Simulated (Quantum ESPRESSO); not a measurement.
# Worked example: self-consistent single point of Y₅BiPd₂ (I4/mcm, 16 atoms in the cell) in Quantum ESPRESSO

Level of theory: PBEsol, PseudoDojo standard norm-conserving (PBESOL) pseudopotentials (plane waves; Quantum ESPRESSO 7.5).

The input file:

```fortran
&control
   calculation = 'scf'
   prefix = 'y5bipd2'
   outdir = './work'
   pseudo_dir = './'
   tprnfor = .true.
   tstress = .true.
/
&system
   ibrav = 0
   nat = 16
   ntyp = 3
   ecutwfc = 85
   occupations = 'smearing'
   smearing = 'marzari-vanderbilt'
   degauss = 0.0036749
/
&electrons
   conv_thr = 1.0d-9
   mixing_beta = 0.4
/
ATOMIC_SPECIES
Y     88.9058  Y.upf
Bi   208.9804  Bi.upf
Pd   106.4200  Pd.upf
ATOMIC_POSITIONS crystal
Y     0.0000000000    0.0000000000    0.0000000000
Y     0.5000000000    0.5000000000    0.0000000000
Y     0.7946200000    0.2946200000    0.8086000000
Y     0.2053800000    0.7053800000    0.1914000000
Y     0.2946200000    0.4860200000    0.5000000000
Y     0.7053800000    0.5139800000    0.5000000000
Y     0.4860200000    0.9860200000    0.1914000000
Y     0.5139800000    0.0139800000    0.8086000000
Y     0.9860200000    0.7946200000    0.5000000000
Y     0.0139800000    0.2053800000    0.5000000000
Bi    0.2500000000    0.2500000000    0.0000000000
Bi    0.7500000000    0.7500000000    0.0000000000
Pd    0.1376200000    0.6376200000    0.7752400000
Pd    0.8623800000    0.3623800000    0.2247600000
Pd    0.6376200000    0.8623800000    0.5000000000
Pd    0.3623800000    0.1376200000    0.5000000000
K_POINTS automatic
3 3 3  0 0 0
CELL_PARAMETERS angstrom
  -3.9171750000     3.9171750000     6.8722400000
   3.9171750000    -3.9171750000     6.8722400000
   3.9171750000     3.9171750000    -6.8722400000
```

Log, with long lists cut:

```
     Message from routine setup:
     using ibrav=0 with symmetry is DISCOURAGED, use correct ibrav instead
     G-vector sticks info
     --------------------
     sticks:   dense  smooth     PW     G-vecs:    dense   smooth      PW
     Sum        7353    7353   1973               301465   301465   41919

     bravais-lattice index     =            0
     lattice parameter (alat)  =      16.6806  a.u.
     unit-cell volume          =    2846.4323 (a.u.)^3
     number of atoms/cell      =           16
     number of atomic types    =            3
     number of electrons       =       212.00
     number of Kohn-Sham states=          127
     kinetic-energy cutoff     =      85.0000  Ry
     charge density cutoff     =     340.0000  Ry
     scf convergence threshold =      1.0E-09
     mixing beta               =       0.4000
     number of iterations used =            8  plain     mixing
     Exchange-correlation= PBESOL
                           (   1   4  10   8   0   0   0)

     crystal axes: (cart. coord. in units of alat)
               a(1) = (  -0.443771   0.443771   0.778546 )
               a(2) = (   0.443771  -0.443771   0.778546 )
               a(3) = (   0.443771   0.443771  -0.778546 )

     reciprocal axes: (cart. coord. in units 2 pi/alat)
               b(1) = (  0.000000  1.126707  0.642223 )
               b(2) = (  1.126707  0.000000  0.642223 )
               b(3) = (  1.126707  1.126707  0.000000 )

     ./Y.upf
     Pseudo is Norm-conserving + core correction, Zval = 11.0
     Using radial grid of 1746 points,  6 beta functions with:

     ./Bi.upf
     Pseudo is Norm-conserving + core correction, Zval = 15.0
     Using radial grid of 1474 points,  8 beta functions with:

     ./Pd.upf
     Pseudo is Norm-conserving + core correction, Zval = 18.0
     Using radial grid of 1238 points,  6 beta functions with:

     atomic species   valence    mass     pseudopotential
   [... lines left out ...]
        11        Bi     tau(  11) = (   0.0000000   0.0000000   0.3892731  )
        12        Bi     tau(  12) = (   0.0000000   0.0000000   1.1678194  )
        13        Pd     tau(  13) = (   0.5659147   0.1221436   0.0000000  )
        14        Pd     tau(  14) = (  -0.1221436   0.3216276   0.7785463  )
        15        Pd     tau(  15) = (   0.3216276   0.1221436   0.7785463  )
        16        Pd     tau(  16) = (   0.1221436   0.3216276  -0.0000000  )

     number of k points=     6  Marzari-Vanderbilt smearing, width (Ry)=  0.0037
                       cart. coord. in units 2pi/alat
        k(    1) = (   0.0000000   0.0000000   0.0000000), wk =   0.0740741
        k(    2) = (   0.3755689   0.3755689   0.0000000), wk =   0.2962963
        k(    3) = (   0.3755689   0.0000000   0.2140742), wk =   0.5925926
        k(    4) = (   0.7511379   0.3755689   0.2140742), wk =   0.5925926
        k(    5) = (  -0.0000000  -0.0000000   0.4281484), wk =   0.1481481
        k(    6) = (  -0.0000000   0.7511379  -0.0000000), wk =   0.2962963

     Dense  grid:   301465 G-vectors     FFT dimensions: ( 100, 100, 100)

     Initial potential from superposition of free atoms

     starting charge     211.9566, renormalised to     212.0000
     Self-consistent Calculation

     iteration #  1     ecut=    85.00 Ry     beta= 0.40
     Davidson diagonalization with overlap
     ethr =  1.00E-02,  avg # of iterations =  3.3

     total energy              =   -2216.34200366 Ry
     estimated scf accuracy    <      11.37974243 Ry

     iteration #  2     ecut=    85.00 Ry     beta= 0.40
     Davidson diagonalization with overlap
     ethr =  5.37E-03,  avg # of iterations =  3.3

     total energy              =   -2220.79322958 Ry
     estimated scf accuracy    <      19.05500909 Ry

     iteration #  3     ecut=    85.00 Ry     beta= 0.40
     Davidson diagonalization with overlap
     ethr =  5.37E-03,  avg # of iterations =  2.0

     total energy              =   -2222.03761942 Ry
     estimated scf accuracy    <       2.24571010 Ry

   [... 10 blocks of this kind left out ...]

     iteration # 14     ecut=    85.00 Ry     beta= 0.40
     Davidson diagonalization with overlap
     ethr =  6.32E-12,  avg # of iterations =  5.0

     total energy              =   -2222.09269352 Ry
     estimated scf accuracy    <       0.00000001 Ry

     iteration # 15     ecut=    85.00 Ry     beta= 0.40
     Davidson diagonalization with overlap
     ethr =  5.42E-12,  avg # of iterations =  2.3
     End of self-consistent calculation

          k = 0.0000 0.0000 0.0000 ( 37779 PWs)   bands (ev):

   -72.5416 -72.5416 -72.5395 -72.5395 -38.3436 -38.3436 -38.3408 -38.3399
   -38.2875 -38.2867 -38.2628 -38.2623 -38.2591 -38.2591 -38.2521 -38.2521
   -30.7234 -30.7175 -30.5862 -30.5766 -30.5737 -30.5697 -30.5610 -30.5610
   -30.5570 -30.5570 -10.9722 -10.8818 -10.8681 -10.8681 -10.7953 -10.7953
   -10.7952 -10.7654 -10.7002 -10.6958 -10.6958 -10.6689 -10.6588 -10.6299
   -10.6266 -10.6113 -10.6047 -10.5980 -10.5980 -10.5873 -10.5864 -10.5429
   -10.5429 -10.5353 -10.5353 -10.4718 -10.4385 -10.4385 -10.4189 -10.4189
   -10.2622 -10.2343 -10.2319 -10.2319 -10.2279 -10.2274 -10.2180 -10.2160
   -10.2160 -10.2050   1.1617   1.4149   7.2738   8.2314   8.2459   8.2459
     8.5071   8.5144   8.5277   8.5277   8.5363   8.5962   8.6796   8.7016
     8.7398   8.8732   8.8899   8.9307   9.0663   9.0663   9.1026   9.1026
     9.1253   9.1253   9.2320   9.4126   9.4126   9.5189   9.5189   9.5771
    10.3652  10.3652  10.8131  11.1121  11.4656  11.7615  11.7946  11.9444
    12.2311  12.3446  12.3446  12.4114  12.4114  12.5493  12.5493  12.6688
    12.7095  12.8823  12.8823  13.0962  13.0962  13.1192  13.4428  13.5801
    13.7933  13.8521  14.3405  14.3582  14.5715  14.5715  15.2055

          k = 0.3756 0.3756 0.0000 ( 37673 PWs)   bands (ev):

   -72.5416 -72.5416 -72.5395 -72.5395 -38.3437 -38.3436 -38.3404 -38.3401
   -38.2872 -38.2870 -38.2626 -38.2625 -38.2591 -38.2591 -38.2521 -38.2521
   -30.7208 -30.7193 -30.5857 -30.5797 -30.5755 -30.5700 -30.5611 -30.5610
   -30.5555 -30.5546 -10.9491 -10.9142 -10.8507 -10.8495 -10.8332 -10.8330
   -10.7534 -10.7120 -10.7039 -10.6829 -10.6819 -10.6809 -10.6715 -10.6478
   -10.6437 -10.6370 -10.6226 -10.6032 -10.5982 -10.5952 -10.5549 -10.5307
   -10.5305 -10.5255 -10.5107 -10.4913 -10.4496 -10.4341 -10.4278 -10.4257
   -10.2654 -10.2489 -10.2474 -10.2295 -10.2266 -10.2175 -10.2159 -10.2156
   -10.2044 -10.2025   1.2438   1.3561   7.4993   8.0590   8.0841   8.1144
     8.3507   8.4296   8.4467   8.5449   8.5908   8.5979   8.6994   8.7537
   [... lines left out ...]
     the Fermi energy is    12.1542 ev
!    total energy              =   -2222.09269353 Ry
   [... lines left out ...]
     atom    4 type  1   force =    -0.00041900   -0.00041900    0.00328542
     atom    5 type  1   force =    -0.00041900    0.00041900   -0.00328542
     atom    6 type  1   force =     0.00041900   -0.00041900    0.00328542
     atom    7 type  1   force =    -0.00041900   -0.00041900   -0.00328542
     atom    8 type  1   force =     0.00041900    0.00041900    0.00328542
     atom    9 type  1   force =     0.00041900   -0.00041900   -0.00328542
     atom   10 type  1   force =    -0.00041900    0.00041900    0.00328542
     atom   11 type  2   force =    -0.00000000    0.00000000   -0.00000000
     atom   12 type  2   force =     0.00000000    0.00000000    0.00000000
     atom   13 type  3   force =    -0.00294835   -0.00294835    0.00000000
     atom   14 type  3   force =     0.00294835    0.00294835    0.00000000
     atom   15 type  3   force =     0.00294835   -0.00294835   -0.00000000
     atom   16 type  3   force =    -0.00294835    0.00294835   -0.00000000

     Total force =     0.012598     Total SCF correction =     0.000030

          total   stress  (Ry/bohr**3)                   (kbar)     P=      -27.14
  -0.00018932   0.00000000  -0.00000000          -27.85        0.00       -0.00
  -0.00000000  -0.00018932  -0.00000000           -0.00      -27.85       -0.00
   0.00000000   0.00000000  -0.00017483            0.00        0.00      -25.72

   JOB DONE.
```

The run converged in 15 iterations.

The starting cell comes from a database of computed structures (which also holds hypothetical and non-ambient phases and stackings), without a prior relaxation at this level. Spin polarisation is off.

Cost on one core of a shared machine: roughly 10 min.
